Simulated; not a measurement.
## HgTe (P3₁21, No. 152, 6 atoms in the cell; start mp-358; a measured phase of this formula has another space group): properties by level of theory

| level (code) | equilibrium lattice constant a (Å) | c axis length (Å) |
|---|---|---|
| PBE | 4.741 | 10.403 |
| PBE-D3(BJ) | 4.522 | 10.251 |
| PBE-D4 | 4.521 | 10.245 |
| r²SCAN | 4.676 | (withheld) |
| r²SCAN-D4 | (withheld) | 10.318 |

### Question
Fill in the missing entries.

### Answer

- r²SCAN, c axis length (Å): 10.384
- r²SCAN-D4, equilibrium lattice constant a (Å): 4.596

Caveats: the relaxation could not lower the start's symmetry, so the cell can be a saddle point above a distorted one (PBE, PBE-D3(BJ), PBE-D4, r²SCAN-D4). The program's density-functional and Hartree–Fock values are scalar-relativistic unless marked +SOC, with PAW data made under PBE.

Static lattice: no zero-point or thermal effects.

A start named mp-… is a Materials Project structure, which need not be a measured phase.
